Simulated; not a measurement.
Consider a 16-atom cell of (Al,Ta)N started in the rock salt structure, site fractions Al 0.250, Ta 0.750, short-range order -0.11 in the first shell of the mixed sites (0 is random, a negative value favours unlike neighbours), space group C2/m at the end, an ordered arrangement that its symmetry holds. Its start:

```xyz
16
Lattice="-0.1354 4.3449 4.3487 4.2130 -0.0002 4.2136 4.3482 4.3450 -0.1354" Properties=species:S:1:pos:R:3 pbc="T T T"
Ta     0.0061     0.0097    -0.0091
Ta     2.1670     2.1677    -0.0835
Ta     2.0964    -0.0178     2.1196
Ta     4.2946     2.1698     2.0483
Al    -0.0597     2.1725     2.1719
Ta     2.0937     4.3705     2.1269
Al     2.0394     2.1701     4.2751
Ta     4.2117     4.3434     4.2072
N      1.9717     2.1743     2.2416
N      4.2737     4.4875     2.0337
N      4.0672     2.1743     4.3591
N      6.3872     4.4848     4.1572
N      2.0386     4.1953     4.2919
N      4.3549     6.5195     4.0713
N      4.1394     4.1976     6.3831
N      6.4729     6.5190     6.1668
```

The mixing enthalpy is taken against the end members in the rock salt type (which need not be the stable form of AlN and TaN), relaxed in the same cell and mesh, with TaN held in the symmetric form, which may not be a minimum.

Calculation: PBE (plane waves to 420 eV, PAW). Scalar-relativistic, without spin–orbit coupling; the runs are not spin-polarised. Its k-point mesh 5×5×5, Fermi–Dirac width 0.05 eV.

```csv
end member,weight,volume per atom (Å³)
AlN,0.250,8.43
TaN,0.750,10.77
```

Q: Predict the alloy's volume, bond lengths and mixing enthalpy.

A: 
* **volume per atom**: 10.34 Å³
* **N–Ta bonds**: 2.234 Å on average, from 2.133 to 2.380 (36)
* **Al–N bonds**: 2.049 Å on average, from 2.010 to 2.073 (12)
* **mixing enthalpy per site of the mixed sublattice**: 62 meV
* **departure of the mean lattice parameter from Vegard's line**: +0.6 %
